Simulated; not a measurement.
AlN: band gap against strain

AlN (zinc blende, F-43m, 10.671 Å³/atom at rest) under an equal strain ε in the (111) plane with the normal axis free, as in a coherent film. PBE in a plane-wave DFT program (PAW, default set), 420 eV, 13×13×13 Γ-centred mesh, Fermi-Dirac smearing 0.05 eV; ions are relaxed within the symmetry of each cell. Gaps are the smallest over the k-mesh and a band path, without spin-orbit coupling; in all rows the valence edge lies at Γ and the conduction edge at about 1.4 Å⁻¹ from Γ.

Here s stands for strain and Eg for gap.

| strain (%) | gap (eV) |
|---|---|
| 0.00 | 3.31 |
| 0.42 | 3.28 |
| 0.83 | 3.24 |
| 1.25 | 3.21 |
| 2.50 | ? |

The 4 complete rows are fitted with a straight line, Eg against s. Means: s 0.62500, Eg 3.260. About the means, the sum of products is -0.070700 and the sum of squares of s is 0.86530; the slope is their ratio. Least squares gives Eg = 3.311 - 0.0817·s. Residuals (row less fit): -0.001, 0.003, -0.003, 0.001; standard error 0.003 (degrees of freedom: 2). Over these rows the gap moves by -8.2 ± 0.4 eV per unit strain.

Q: What does the fit predict for Eg at s = 2.50, and how far is the calculated value from it?

A: Eg = 3.311 - 0.0817 × 2.50 = 3.107 eV. The calculation gives 3.11 eV, which the fit meets to the printed digits. The row lies outside the fitted rows, so this is an extrapolation. The fitted rows scatter only by rounding.

AlN is here a metastable form; wurtzite is the usual one. Rows are the converged runs of the series near zero and its far end; series whose fitted rows scatter by over a few per cent of the range, as at a crossing or softening among them, aren't shown in this form. Most that stay on the fit to the last digits aren't either.
